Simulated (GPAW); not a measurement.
```
MoSi2
1.0
   -1.60500     1.60500     3.92500
    1.60500    -1.60500     3.92500
    1.60500     1.60500    -3.92500
Si Mo
2 1
Direct
  0.65498   0.67219   0.00563
  0.34358   0.34846   0.02831
  0.00144   0.97936   0.96605
```

Computed with LDA (Perdew-Wang 92), GPAW PAW datasets LDA (gpaw-data 1.0.1) (plane waves; GPAW 25.7.0).

The set-up and first iterations of a GPAW log for MoSi₂ (P1, 3 atoms in the cell):

```
Input parameters:
  convergence: {density: 1e-05,
                energy: 1e-05}
  kpts: [5 5 7]
  maxiter: 150
  mode: {ecut: 550.0,
         name: pw}
  nbands: -11
  occupations: {fixmagmom: False,
                name: fermi-dirac,
                width: 0.1}
  symmetry: {symmorphic: False,
             tolerance: 0.0005}

species:
  Si:
    name: Silicon
    Z: 14.0
    valence: 4
    core: 10
    charge: 0.0
    file: Si.LDA.gz

    # Using partial waves for Si as LCAO basis

  Mo:
    name: Molybdenum
    Z: 42.0
    valence: 14
    core: 28
    charge: 0.0
    file: Mo.LDA.gz

    # Using partial waves for Mo as LCAO basis

Reference energy: -125737.239404  # eV

Spin-paired calculation

Convergence criteria:
 Maximum [total energy] change in last 3 cyles: 1e-05 eV / valence electron
 Maximum integral of absolute [dens]ity change: 1e-05 electrons / valence electron
   [... lines left out ...]

Occupation numbers: Fermi-Dirac:
  width: 0.1000  # eV

Eigensolver

Densities:
  Coarse grid: 25*25*25 grid
  Fine grid: 50*50*50 grid
  Total Charge: 0.000000

Density mixing:
  Method: separate
  Backend: pulay
  Linear mixing parameter: 0.05
  old densities: 5
  Damping of long wavelength oscillations: 50

Hamiltonian:
  XC and Coulomb potentials evaluated on a 50*50*50 grid
  External potential:
    NoExternalPotential

Number of atoms: 3
Number of atomic orbitals: 21
Number of bands in calculation: 22
Number of valence electrons: 22
Bands to converge: occupied

Density initialized from atomic densities
  21 bands from LCAO basis set
  1 band from random numbers

Atomic positions and initial magnetic moments

Positions:
   0 Si     0.036658   -0.018573    5.187005    ( 0.0000,  0.0000,  0.0000)
   1 Si     0.053267    0.037615    2.605109    ( 0.0000,  0.0000,  0.0000)
   2 Mo    -0.089925   -0.019042    0.057886    ( 0.0000,  0.0000,  0.0000)

Unit cell:
           periodic     x           y           z      points  spacing
  1. axis:    yes   -1.605000    1.605000    3.925000    25     0.1188
  2. axis:    yes    1.605000   -1.605000    3.925000    25     0.1188
  3. axis:    yes    1.605000    1.605000   -3.925000    25     0.0908

  Lengths:   4.534057   4.534057   4.534057
  Angles:  138.537182 138.537182  60.081267

Effective grid spacing dv^(1/3) = 0.1373
     iter     time        total  log10-change:
                         energy   eigst   dens
iter:   1 --:--:--   -27.016090
iter:   2 --:--:--   -26.772302   -0.92  -1.11
iter:   3 --:--:--   -26.098895   -1.42  -1.15
iter:   4 --:--:--   -26.092881   -3.02  -1.29
iter:   5 --:--:--   -26.013610   -1.89  -1.36
iter:   6 --:--:--   -25.992992   -2.74  -2.00
iter:   7 --:--:--   -25.987172   -3.50  -2.09
iter:   8 --:--:--   -25.986976   -4.40  -2.62
iter:   9 --:--:--   -25.986491   -4.70  -2.60
iter:  10 --:--:--   -25.986477   -6.30  -3.15
iter:  11 --:--:--   -25.986457c  -5.38  -3.19
iter:  12 --:--:--   -25.986449c  -6.72  -3.40
iter:  13 --:--:--   -25.986437c  -6.34  -3.43
iter:  14 --:--:--   -25.986430c  -6.79  -3.52
iter:  15 --:--:--   -25.986427c  -7.11  -3.63
iter:  16 --:--:--   -25.986427c  -6.94  -3.73
iter:  17 --:--:--   -25.986426c  -7.50c -3.83
iter:  18 --:--:--   -25.986423c  -7.03  -3.88
iter:  19 --:--:--   -25.986423c  -7.68c -3.92
```

Question: Will this run converge, and how will it end?

Answer: The run converged in 33 iterations. Convergence of the loop says nothing yet on basis, mesh or lower states. It ends on: free energy E − TS (from the program's reference atoms) -25.9909 eV; Fermi level (on the code's own zero) 11.77 eV; pressure -4.20 GPa; largest force (vector length) 1.573 eV/Å. The log goes on:

```
iter:  20 --:--:--   -25.986424c  -7.93c -3.96
iter:  21 --:--:--   -25.986424c  -8.31c -4.05
iter:  22 --:--:--   -25.986424c  -7.89c -4.09
iter:  23 --:--:--   -25.986424c  -8.18c -4.18
   [... 5 lines left out ...]
iter:  29 --:--:--   -25.986423c  -9.10c -4.73
iter:  30 --:--:--   -25.986423c  -9.04c -4.74
iter:  31 --:--:--   -25.986423c -11.02c -4.76
iter:  32 --:--:--   -25.986423c  -8.85c -4.79
iter:  33 --:--:--   -25.986424c -10.64c -5.85c
Converged after 33 iterations.

Dipole moment: (1.021941, -0.582666, 1.130283) |e|*Ang

Energy contributions relative to reference atoms: (reference = -125737.239404)

Kinetic:         +2.142630
Potential:       -2.464961
External:        +0.000000
XC:             -25.401115
Entropy (-ST):   -0.009051
Local:           -0.258453
SIC:             +0.000000
--------------------------
Free energy:    -25.990949
Extrapolated:   -25.986424

Showing only first 2 kpts
 Kpt  Band  Eigenvalues  Occupancy
  0     9      9.28299    2.00000
  0    10     12.07292    0.09080
  0    11     14.66586    0.00000
  0    12     14.92191    0.00000

  1     9     10.28296    2.00000
  1    10     10.48665    1.99999
  1    11     13.84957    0.00000
  1    12     15.04239    0.00000

Fermi level: 11.76834

No gap
No difference between direct/indirect transitions
Energy (eV): -25.986424

Forces in eV/Ang:
  0 Si   -0.69802    0.15645    0.52801
  1 Si   -0.51504   -0.36162    0.45128
  2 Mo    1.21314    0.20520   -0.97929

Stress tensor:
     0.030075    -0.002025     0.008337
    -0.002025     0.024383    -0.000781
     0.008337    -0.000781     0.024199
Stress (GPa, Voigt): [ 4.8185  3.9065  3.8772 -0.1252  1.3357 -0.3244]
```

For comparison: a first run (DFT PBE, plane waves, GPAW PAW datasets PBE (gpaw-data 1.0.1)) was changed to give this one (xc: PBE → LDA; potentials: GPAW PAW datasets LDA (gpaw-data 1.0.1)), and from it to this one the pressure goes from 4.30 to -4.20 GPa and the largest force goes from 1.729 to 1.573 eV/Å.

The starting cell has typed, rounded lattice constants, without a prior relaxation at this level. Its atoms were displaced at random from the sites of space group no. 139. Spin polarisation is off. With a pressure of about -4 GPa the cell is away from its equilibrium volume at this level. Forces in this geometry exceed 1 eV/Å.

The run was DFT LDA (Perdew-Wang 92), plane waves, GPAW PAW datasets LDA (gpaw-data 1.0.1). Main settings of its input:

```
key                              value
-------------------  -----------------
mode                                pw
ecut                            550 eV
xc                                 LDA
kpts                             5 5 7
mesh shift (steps)               0 0 0
occupations.name           fermi-dirac
occupations.width               0.1 eV
nbands                             -11
convergence.density   1e-05 e/electron
convergence.energy   1e-05 eV/electron
symmetry.symmorphic              false
symmetry.tolerance              0.0005
```
